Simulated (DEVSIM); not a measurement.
System: abrupt In0.49Ga0.51P n-p junction, at 300 K.

| layer (left to right) | material | thickness (μm) | Nd (cm⁻³) | Na (cm⁻³) | τn (s) | τp (s) |
|---|---|---|---|---|---|---|
| 1 | In0.49Ga0.51P | 16.0 | 5.5e16 | - | 3.6e-9 | 3.6e-9 |
| 2 | In0.49Ga0.51P | 15.0 | - | 1.8e14 | 3.6e-9 | 3.6e-9 |

Left contact: ohmic. Right contact: ohmic. Voltage is applied to the left contact. Recombination: SRH at mid-gap. Mobility is constant in doping.

This is a model device: material constants are rounded textbook-type values typed into the input, and sizes, dopings and lifetimes were drawn at random. Values at 300 K.

```csv
parameter,In0.49Ga0.51P
gap (eV),1.89
affinity (eV),4
permittivity,11.8
Nc (cm⁻³),9e17
Nv (cm⁻³),1.3e19
μn (cm²/Vs),1500
μp (cm²/Vs),80
```

Model (solved in DEVSIM): 1D drift-diffusion, Boltzmann statistics, complete ionisation; no tunnelling, impact ionisation, image-force lowering or self-heating.

Give the small-signal capacitance in reverse bias (quasi-static).


```json
[
 {"V (V)": "0.1", "C (nF/cm²)": "3.12"},
 {"V (V)": "0.25", "C (nF/cm²)": "2.98"},
 {"V (V)": "0.5", "C (nF/cm²)": "2.78"},
 {"V (V)": "0.75", "C (nF/cm²)": "2.61"},
 {"V (V)": "1", "C (nF/cm²)": "2.48"},
 {"V (V)": "1.5", "C (nF/cm²)": "2.26"},
 {"V (V)": "2", "C (nF/cm²)": "2.08"},
 {"V (V)": "2.5", "C (nF/cm²)": "1.95"},
 {"V (V)": "3.25", "C (nF/cm²)": "1.79"},
 {"V (V)": "4", "C (nF/cm²)": "1.66"},
 {"V (V)": "5", "C (nF/cm²)": "1.52"}
]
```
